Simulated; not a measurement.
The parent structure is SnSe2 in the CdI2 type structure (space group P-3m1, No. 164; layered, stacked along the Cartesian z axis).

```xyz
3
Lattice="3.7936 0.0000 0.0000 -1.8968 3.2854 0.0000 0.0000 0.0000 5.7438" Properties=species:S:1:pos:R:3 pbc="T T T"
Sn     0.0000     0.0000     0.0000
Se     0.0000     2.1903     1.5854
Se     1.8968     1.0951     4.1584
```

Level of theory: PBEsol-D3(BJ) (plane waves to 420 eV, PAW, no SOC).

For the base:

The pressure is 0.0 GPa and the band gap comes out as zero.

Modification: the cell is scaled by 0.9950 in all directions; the atoms relax in the strained cell.

**Question.** How does this affect the energy relative to the base?

**Answer.** The energy grows by 0.9 meV/atom.

**Question.** How does this affect the pressure?

**Answer.** The pressure (mean of the normal stresses, compression positive) goes from zero to 0.8 GPa.

**Question.** Predict the new largest internal atomic displacement.

**Answer.** The largest internal atomic displacement comes out as 0.012 Å.

**Question.** What does the calculation give for the band gap after the change?

**Answer.** The band gap is still zero.

The mesh was chosen for an insulator and is coarse for the gapless case. No phonon test of stability was made. All final runs are without spin polarisation. Gaps under 0.05 eV, about the width of the smearing, are given as zero. The zero or small gap of SnSe2 can change with the level of theory.

The program is a first-principles code.
